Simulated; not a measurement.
Input:

Host crystal: alpha quartz, with a band gap (PBE, scalar-relativistic without spin-orbit coupling).

End structure of CO on the (0001) surface of alpha quartz (every outer O closed by H; a constructed slab, bottom: O), one in a cell of 22 Å², started at the site 'top H':

```xyz
23
Lattice="5.0211 0.0000 0.0000 -2.5106 4.3484 0.0000 0.0000 0.0000 30.5000" Properties=species:S:1:pos:R:3 pbc="T T T"
O      1.0839     3.5127    10.6099
O      1.3380     0.7784    10.7492
Si     1.0925     2.1638    11.5712
O     -0.4198     1.9726    12.1494
O      2.1200     2.4633    12.8055
Si    -1.4039     2.2753    13.4079
O     -0.8921     3.6150    14.1668
O      3.5810     1.0468    14.4764
Si     2.6168    -0.0209    15.2312
O      1.1121     3.2597    15.9375
O      1.6593     0.6900    16.3388
Si     1.1329     2.0573    17.0349
O     -0.3759     1.8869    17.6115
O      2.1086     2.4062    18.2850
Si    -1.3958     2.2093    18.8458
O     -1.1417     3.6114    19.6372
O      3.6297     0.8653    19.8168
H      1.9388     3.9866    10.5500
H      2.2083     0.3214    10.6551
H     -0.2586     4.0417    19.7380
H      4.4671     0.3574    19.8126
C      6.2688     2.1533    21.6737
O      6.2380     1.5906    22.6584
```

Slab: 23 atoms, 9.4 Å thick at the start with caps and adatoms under the adsorbate (thin: gaps and levels are the slab's own); k 5x5x1, smearing 0.01 eV, dipole-corrected; 10 atoms held, the rest relaxed; no symmetry held; no spin, no spin-orbit, no U. At the end no host atom lies within bonding distance. In D3-corrected PBE it is, or lies within 0.03 eV of, the lowest of the starts that converged.

A negative adsorption energy means that the adsorbate is more stable on the surface than in its reference.

Problem. Give the adsorption energy against CO(g) at the level PBE with D3(BJ) dispersion.

Solution. -0.18 eV

Problem. Predict the gap of the slab on its k-mesh from PBE with D3(BJ) dispersion.

Solution. 5.43 eV

Problem. What is the computed change of the step from the bottom to the top vacuum level, against the clean slab (PBE with D3(BJ) dispersion)?

Solution. -0.21 eV

Problem. Predict the highest filled level below the top vacuum level from PBE with D3(BJ) dispersion.

Solution. 7.75 eV
